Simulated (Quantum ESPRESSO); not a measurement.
**Sensitivity of a calculation on HfRu (Pm-3m, 2 atoms in the cell) to its settings**

```
HfRu
1.0
    3.19191     0.00000     0.00000
    0.00000     3.19191     0.00000
    0.00000     0.00000     3.19191
Hf Ru
1 1
Direct
  0.00000   0.00000   0.00000
  0.50000   0.50000   0.50000
```

Base run A: LDA (PZ), GBRV 1.5 ultrasoft (LDA) pseudopotentials (Quantum ESPRESSO), self-consistent single point.

Its settings: ecutwfc = 40 Ry; ecutrho = 320 Ry; occupations = smearing; smearing = fd; degauss = 0.0036749 Ry; potentials = {Hf: hf_lda_v1.uspp.F.UPF, Ru: ru_lda_v1.2.uspp.F.UPF}; K_POINTS = automatic 14 14 14 0 0 0; conv_thr = 1e-09 Ry; mixing_beta = 0.5.

The starting cell comes from a database of computed structures (which also holds hypothetical and non-ambient phases and stackings), without a prior relaxation at this level. Its lattice was rescaled by a random factor within 2.5 % of one. Spin polarisation is off.

ΔF is the free energy per atom less that of run A. 

| run | change | ΔF (meV/atom) | pressure (GPa) | k-points | valence electrons |
|---|---|---|---|---|---|
| A | base | 0.00 | -2.83 | 120 | 28 |
| B | degauss: 0.0036749 Ry → 0.0073499 Ry | -3.2 | -2.80 | 120 | 28 |
| C | nosym: default → true | 0.00 | -2.81 | 1376 | 28 |
| D | lattice scaled by 1.015; ecutwfc: 40 Ry → 24 Ry; ecutrho: 320 Ry → 192 Ry | 911.3 | -63.10 | 120 | 28 |
| E | 1 x 1 x 2 supercell, mesh divided to match; K_POINTS: automatic 14 14 14 0 0 0 → automatic 14 14 7 0 0 0 | 0.00 | -2.82 | 144 | 56 |
| F | nbnd: default → 22 | 0.00 | -2.82 | 120 | 28 |
| G | ecutwfc: 40 Ry → 20 Ry; ecutrho: 320 Ry → 160 Ry | 3903.6 | -186.05 | 120 | 28 |
| H | degauss: 0.0036749 Ry → 0.000146997 Ry | 1.19 | -2.76 | 120 | 28 |
| I | tqr: default → true | 0.00 | -1.01 | 120 | 28 |

Run E against A: The free energy stays essentially unchanged (within 1 meV/atom) and the pressure moves little (-2.83 to -2.82 GPa).

Run G against A: The free energy rises by 3.90 eV/atom and the pressure goes from -2.83 to -186.1 GPa.

Run I against A: The free energy hardly moves (within 1 meV/atom) and the pressure goes from -2.83 to -1.01 GPa.
